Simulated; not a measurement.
**Na: energy against volume**

Na (bcc, Im-3m, 37.024 Å³/atom at rest, cube axes along x, y and z) under an equal strain ε along all three axes. PBE in a plane-wave DFT program (PAW, default set), 420 eV, 22×22×22 Γ-centred mesh, Fermi-Dirac smearing 0.10 eV; ions are relaxed within the symmetry of each cell.

Here V stands for volume and E for E less E0.

```
volume (Å³/atom)  E less E0 (meV/atom)  pressure (GPa)
----------------  --------------------  --------------
34.847                            3.12            0.52
35.383                            1.67            0.38
35.925                            0.69            0.25
36.472                            0.13            0.12
37.024                            0.00            0.00
37.583                            0.27           -0.11
38.146                            0.92           -0.22
38.716                            1.95           -0.32
39.291                            3.32           -0.41
40.458                               ?               ?
```

The 9 complete rows are fitted with the third-order Birch-Murnaghan form, a cubic in V^(-2/3), E against V. With u = V^(-2/3) - 0.0901, the rows have u = 0.0036324, 0.0026834, 0.0017478, 0.0008272, -0.0000789, -0.0009737, -0.0018529, -0.0027211, -0.0035757. Least squares gives E = -0.004 - 39.5·u + 248356·u² - 202842·u³. Residuals (row less fit): 0.000, -0.004, 0.005, -0.003, -0.001, 0.000, -0.003, 0.004, -0.002; standard error 0.004 (degrees of freedom: 5). Its minimum lies at u = 0.0000795, so V0 = (0.0901795)^(-3/2) = 36.93. There d²E/du² = 496600 and d³E/du³ = -1217000, so B0 = (4/9) × 36.93^(-7/3) × 496600 × 0.160218 = 7.79 GPa (the last factor turns the table's units into GPa).

Q: Estimate the missing E (V = 40.458); what did the run itself give?

A: u = -0.0052477, so E = -0.004 - 39.5 × (-0.0052477) + 248356 × (-0.0052477)² - 202842 × (-0.0052477)³ = 7.072 meV/atom. The calculation gives 7.10 meV/atom, 0.028 meV/atom above the prediction (0.4 % of the range of E in the table). The row lies outside the fitted rows, so this is an extrapolation. The fitted rows scatter only by rounding.

In a metal these values are sensitive to mesh and smearing; energies are taken to zero smearing, stresses follow the free energy. Other structures, which can take over under pressure, weren't tried. Rows are the converged runs of the series near zero and its far end; series whose fitted rows scatter by over a few per cent of the range, as at a crossing or softening among them, aren't shown in this form.
